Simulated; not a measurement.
Model: beta-cristobalite SiO2(111) with single silanols, 2x2 cell, lowest Si atoms H-capped and held; cell 10.3 x 10.3 Å at 60°; in-plane lattice constant set by hand; about 7 Å thick over the host's atoms, 24 atoms held. Level of theory: PBE-D3(BJ) (plane waves to 420 eV, PAW). k mesh 1 x 1 x 1. The slab states were run without spin polarisation. Results hold for this slab, coverage and mesh. Barriers come from a climbing-image nudged elastic band between relaxed ends, or a saddle search from its top (force threshold 0.05 eV/Å), without zero-point or thermal terms. The saddle order is not shown. The ends were relaxed from one prepared geometry each.

Elementary step: H2O attacks the fragment of BCl3 (once exchanged) and HCl forms. It starts from the surface left by an earlier step (BCl3 exchanges a ligand with a surface O-H group and HCl forms), after HCl has left. Bonds to break: B(a0)-Cl(a3), O(b0)-H(b1). Bonds to form or keep: B(a0)-O(b0), Cl(a3)-H(b1).

Relaxed start, atoms near the reaction:

| atom | x (Å) | y (Å) | z (Å) |
|---|---|---|---|
| Si(12) | 7.459 | 4.543 | 7.560 |
| O(28) | 11.112 | 5.180 | 7.491 |
| O(29) | 5.979 | 5.198 | 7.486 |
| O(36) | 7.560 | 3.214 | 6.630 |
| O(41) | 8.548 | 5.678 | 7.163 |
| H(49) | 9.774 | 0.491 | 9.764 |
| O(50) | 7.686 | 4.047 | 9.104 |
| H(53) | 12.032 | 3.936 | 9.746 |
| O(54) | 10.134 | 8.738 | 9.240 |
| H(55) | 9.597 | 7.972 | 9.496 |
| B(a0) | 8.419 | 4.191 | 10.249 |
| Cl(a1) | 9.832 | 3.008 | 10.476 |
| Cl(a3) | 8.861 | 5.901 | 10.814 |
| O(b0) | 7.310 | 3.720 | 11.455 |
| H(b1) | 6.998 | 4.548 | 11.875 |
| H(b2) | 6.549 | 3.339 | 10.967 |

**Question.** Predict the barrier and the reaction energy of this step.

**Answer.** Barrier 0.46 eV forward and 1.01 eV back, reaction energy -0.55 eV.

**Question.** How long are the bonds that change, at the top of the path?

**Answer.** 
```csv
pair,start (Å),top (Å),end (Å)
B(a0)-Cl(a3),1.85,2.48,4.06
B(a0)-O(b0),1.70,1.54,1.38
Cl(a3)-H(b1),2.54,1.79,1.34
O(b0)-H(b1),0.98,1.08,1.68
```

The cristobalite slab is an idealised model of a hydroxylated silica surface, not a relaxed bulk phase.
